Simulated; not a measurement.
Cell of In-slab on MoS2 (a run towards one local minimum of the spacing) (MoS2 trigonal-prismatic (1H); the planes next to the gap being S below and In above; facing atoms over hollows or bridges; layers strained to one cell), with its geometry taken from a PBE+D3(BJ) run:

```
CELL_PARAMETERS angstrom
      3.15398     0.00000     0.00000
     -1.57699     2.73143     0.00000
      0.00000     0.00000    32.16100
ATOMIC_POSITIONS crystal
  S  0.66667 0.33333 0.27321
  Mo 0.33333 0.66667 0.32194
  S  0.66667 0.33333 0.37096
  In 0.00000 0.00000 0.46354
  In 0.66667 0.33333 0.55373
  In 0.33333 0.66667 0.64255
  In 0.00000 0.00000 0.73346
```

These are r2SCAN (plane waves to 500 eV, PAW) values and carry that method's errors. Spin–orbit coupling is left out; the runs are not spin-polarised. Its k-point mesh 15×15×1, Fermi–Dirac width 0.05 eV. A dipole correction is on.

Problem. Give the plane-averaged electrostatic potential energy of an electron along the normal (the smooth PAW potential), about its mean over the cell, from 5 Å under the lowest atom to 5 Å over the highest.

Solution. 
```csv
z (Å),V (eV)
3.886,6.03
4.154,6.03
4.422,6.03
4.690,6.03
4.958,6.03
5.226,6.03
5.494,6.02
5.762,6.02
6.164,6.01
6.432,6.00
6.700,5.96
6.968,5.87
7.236,5.65
7.504,5.14
7.772,3.92
8.040,0.93
8.308,-3.94
8.576,-6.97
8.844,-7.90
9.112,-7.67
9.380,-6.33
9.648,-7.74
9.916,-13.25
10.318,-18.81
10.586,-17.12
10.854,-11.91
11.122,-6.91
11.390,-6.58
11.658,-7.87
11.926,-7.90
12.194,-6.74
12.462,-3.28
12.730,1.29
12.998,3.46
13.266,3.92
13.534,3.39
13.802,1.87
14.070,-1.50
14.472,-8.68
14.740,-11.43
15.008,-11.75
15.276,-9.66
15.544,-5.36
15.812,-0.61
16.080,1.96
16.349,2.73
16.617,2.16
16.885,-0.19
17.153,-4.88
17.421,-9.37
17.689,-11.70
17.957,-11.58
18.359,-6.86
18.627,-1.89
18.895,1.50
19.163,2.64
19.431,2.32
19.699,0.33
19.967,-4.11
20.235,-8.80
20.503,-11.51
20.771,-11.76
21.039,-9.56
21.307,-5.15
21.575,-0.38
21.843,2.13
22.111,2.83
22.513,1.35
22.781,-2.18
23.049,-7.11
23.317,-10.72
23.585,-11.90
23.853,-10.68
24.121,-7.04
24.389,-2.04
24.657,1.69
24.925,3.44
25.193,4.36
25.461,4.85
25.729,5.10
25.997,5.23
26.265,5.30
26.667,5.35
26.935,5.36
27.203,5.37
27.471,5.37
27.739,5.38
28.007,5.38
28.275,5.38
28.543,5.38
```
